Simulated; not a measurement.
System: CsCl-type AuZn (cubic form, which distorts at low temperature). Method: LDA (plane waves, PAW).

Numerical settings: plane-wave cutoff 520 eV, 20×20×20 k mesh, Fermi–Dirac smearing of the program's default width, scalar-relativistic PAW data made under PBE.

Computed at the level's own relaxed cell.

Hill averages of the elastic tensor: K = 158.5 GPa, G = 22.4 GPa. The crystal is strongly anisotropic: G lies between 8.1 GPa (Reuss) and 36.6 GPa (Voigt), so the transverse velocity and Debye temperature from the Hill mean are only rough. Volume 14.835 Å³/atom, mean atomic mass 131.188 u.

Q: Work out the density, the sound velocities of a polycrystal and the elastic Debye temperature at this level.

A: ρ = 1.66054 × 131.188/14.835 = 14.684 g/cm³. v_l = √[(K + 4G/3)/ρ] = 3.582 km/s and v_t = √(G/ρ) = 1.235 km/s. The mean follows from 3/v_m³ = 1/v_l³ + 2/v_t³: v_m = 1.404 km/s. Θ_D = (ħ/k_B) v_m (6π²/V)^(1/3) = 76.38 K Å s/km × 1.404 × 1.5863 Å⁻¹ = 170 K, counting all atoms of the cell.

Note: symmetry holds this phase in the static calculation, where it need not be a minimum.
